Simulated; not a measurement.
Levels about the gap of amorphous Si24O51Ga2 (77 atoms in a cell of 1148 Å³, 2.36 g/cm³; zone centre alone, so wide bands show as single levels with stretches between that a denser mesh fills), at the geometry that PBE relaxed, where it gives -2.3 GPa on a denser mesh. The participation number counts the atoms over which a state spreads; weights are charges in smoothed Voronoi cells. The levels come from a single point, so bond lengths are those of that geometry. Method of the levels: PBE, scalar-relativistic without spin-orbit coupling. Sampling: the zone centre alone; Fermi-Dirac width 0.02 eV; no spin polarisation. At PBE the levels at the filled edge of the gap are localised (band-tail or defect states).

It comes from a melt-quench run on a machine-learned potential (CHGNet), relaxed afterwards by DFT. O atoms were pushed apart under 1.9 Å during the dynamics, to hinder bonds among them. The hot cell started wider than the set density and was brought back towards it in steps. It is the lowest in DFT energy of 2 quenches. It is a model cell: composition and starting density were chosen by hand, and all elements were melted together. No dispersion term was used. Its density started from a set value of 2.36 and ended at 2.36 g/cm³. The quench (nominally 320 K/ps over its main leg) was far faster than any real one, so the model tends to hold more defects than a real film. Values belong to this one cell and scatter from quench to quench. The volume was held where the preparation left it and the shape relaxed, at a PBE pressure of -2.3 GPa (tension). Stress components on the final sampling reach 2.3 GPa.

```json
[
 {"E - E(highest filled), eV": "-0.76", "filling": "filled", "participation number": "14.2", "largest on": "O, 2 neighbours", "weight O": "0.95", "weight Ga": "0.01", "weight Si": "0.04"},
 {"E - E(highest filled), eV": "-0.72", "filling": "filled", "participation number": "10.7", "largest on": "O, 2 neighbours", "weight O": "0.94", "weight Ga": "0.02", "weight Si": "0.04"},
 {"E - E(highest filled), eV": "-0.62", "filling": "filled", "participation number": "12.4", "largest on": "O, 2 neighbours", "weight O": "0.95", "weight Ga": "0.01", "weight Si": "0.04"},
 {"E - E(highest filled), eV": "-0.53", "filling": "filled", "participation number": "5.8", "largest on": "O, 2 neighbours", "weight O": "0.95", "weight Ga": "0.02", "weight Si": "0.03"},
 {"E - E(highest filled), eV": "-0.45", "filling": "filled", "participation number": "3.7", "largest on": "O, 2 neighbours", "weight O": "0.94", "weight Ga": "0.02", "weight Si": "0.04"},
 {"E - E(highest filled), eV": "-0.16", "filling": "filled", "participation number": "3.6", "largest on": "O, 2 neighbours", "weight O": "0.95", "weight Ga": "0.02", "weight Si": "0.03"},
 {"E - E(highest filled), eV": "0.00", "filling": "filled", "participation number": "3.5", "largest on": "O, 2 neighbours", "weight O": "0.95", "weight Ga": "0.01", "weight Si": "0.04"},
 {"E - E(highest filled), eV": "3.47", "filling": "empty", "participation number": "9.9", "largest on": "Ga, 3 neighbours", "weight O": "0.57", "weight Ga": "0.27", "weight Si": "0.15"},
 {"E - E(highest filled), eV": "4.28", "filling": "empty", "participation number": "18.7", "largest on": "Si, 4 neighbours", "weight O": "0.57", "weight Ga": "0.13", "weight Si": "0.30"},
 {"E - E(highest filled), eV": "5.09", "filling": "empty", "participation number": "4.1", "largest on": "Ga, 3 neighbours", "weight O": "0.46", "weight Ga": "0.47", "weight Si": "0.07"},
 {"E - E(highest filled), eV": "5.25", "filling": "empty", "participation number": "25.3", "largest on": "Si, 4 neighbours", "weight O": "0.59", "weight Ga": "0.08", "weight Si": "0.33"},
 {"E - E(highest filled), eV": "5.50", "filling": "empty", "participation number": "15.5", "largest on": "Si, 4 neighbours", "weight O": "0.54", "weight Ga": "0.01", "weight Si": "0.44"},
 {"E - E(highest filled), eV": "5.93", "filling": "empty", "participation number": "29.9", "largest on": "Si, 4 neighbours", "weight O": "0.60", "weight Ga": "0.05", "weight Si": "0.35"},
 {"E - E(highest filled), eV": "6.12", "filling": "empty", "participation number": "45.0", "largest on": "O, 2 neighbours", "weight O": "0.66", "weight Ga": "0.03", "weight Si": "0.30"}
]
```

Most localised among these is the filled level at +0.00 eV, on a O atom, which has 2 neighbours (Si 1.60 Å, Ga 1.83 Å).
